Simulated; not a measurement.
A computed series for InP: carrier doping

Consider InP in the wurtzite structure (space group P6_3mc, No. 186; a model cell, its experimental status unchecked).

```yaml
crystal:
  lattice:
    - [4.20697, 0.00000, 0.00000]
    - [-2.10349, 3.64334, 0.00000]
    - [0.00000, 0.00000, 6.90326]
  atoms:
    - { symbol: In, position: [0.33333, 0.66667, 0.00003] }
    - { symbol: In, position: [0.66667, 0.33333, 0.50003] }
    - { symbol: P, position: [0.33333, 0.66667, 0.37477] }
    - { symbol: P, position: [0.66667, 0.33333, 0.87477] }
```

Carriers are added at fixed cell with a uniform background; the Fermi–Dirac width is that of 300 K.

Computed with PBE, no spin-orbit coupling, earlier PAW set.

Candidates:
(a) holes 7.0×10^21 cm⁻³
(b) holes 1.0×10^21 cm⁻³
(c) electrons 1.0×10^21 cm⁻³

Notes on the quantities. Fermi level from band edge: Fermi level relative to the doped band's edge (positive inside the band; to 0.05 eV).

Problem. Order them by Fermi level from band edge, highest first.

Solution. (c) electrons 1.0×10^21 cm⁻³ (+1.15 eV), (a) holes 7.0×10^21 cm⁻³ (+0.75 eV), (b) holes 1.0×10^21 cm⁻³ (+0.25 eV)

Carriers are added with a uniform compensating background; total energy and stress of such cells depend on the potential's zero and are not compared; many-body gap narrowing is missing at this level. No phonon test of stability was made. This is not the structure that InP has at room temperature and ambient pressure.
